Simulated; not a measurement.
**BN (model structure, started from the alpha GeTe type, R3m, No. 160, 2 atoms in the primitive cell): properties by level of theory**

```json
[
 {"level (code)": "PBE", "lattice constant a (Å)": "?", "lattice parameter c (Å)": "?"},
 {"level (code)": "PBEsol", "lattice constant a (Å)": "?", "lattice parameter c (Å)": "10.487"},
 {"level (code)": "PBE-D3(BJ)", "lattice constant a (Å)": "2.506", "lattice parameter c (Å)": "?"},
 {"level (code)": "r²SCAN", "lattice constant a (Å)": "2.501", "lattice parameter c (Å)": "10.291"}
]
```

At every level the structure relaxed to flat BN layers, stacked as in rhombohedral BN. a and c are those of the hexagonal cell, which holds three layers (6 atoms), so c mostly reflects the weak binding between layers.

Problem. Complete the blanks.

Solution. 
- PBE, lattice constant a (Å): 2.512
- PBE, lattice parameter c (Å): 12.716
- PBEsol, lattice constant a (Å): 2.504
- PBE-D3(BJ), lattice parameter c (Å): 9.892

The program's density-functional and Hartree–Fock values are scalar-relativistic unless marked +SOC, with PAW data made under PBE.

Static lattice: no zero-point or thermal effects.

A model structure was made by putting elements into a prototype or built by hand; it is no filed structure, need not be a known phase, and can be a saddle point held by its symmetry.
